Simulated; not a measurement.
Functionals compared on a constructed model of the (110) surface of bcc Mo, a pseudomorphic layer of Ni in the host's stacking (bottom of the slab: a bare face, its two planes held), in the program (plane waves, PAW). The structure was relaxed with PBE; the other rows are single points on it. Cutoff 420 eV.

Model: 7-atom slab, 13.6 Å thick at the start with caps and adatoms (thin: gaps and levels are the slab's own), 14x14x1 mesh, Fermi-Dirac 0.1 eV, dipole correction, 2 atoms held, the rest relaxed; start symmetry kept, larger cells not searched; spin-polarised, no spin-orbit, no U. The starting moment vanished. It is one candidate, not shown to be the stable structure of the face. These notes are the PBE run's.

```json
[
 {"functional": "PBE", "work function of the top face (eV)": "4.34", "magnetic moment of the cell (μB)": "0.00", "rough cost of the single point": "–"},
 {"functional": "RPBE", "work function of the top face (eV)": "(withheld)", "magnetic moment of the cell (μB)": "0.00", "rough cost of the single point": "roughly 120 core-seconds"}
]
```

Task: Fill in the missing entries.

Result: 
- RPBE, work function of the top face (eV): 4.17

The program is a quantum-chemistry and plane-wave code.
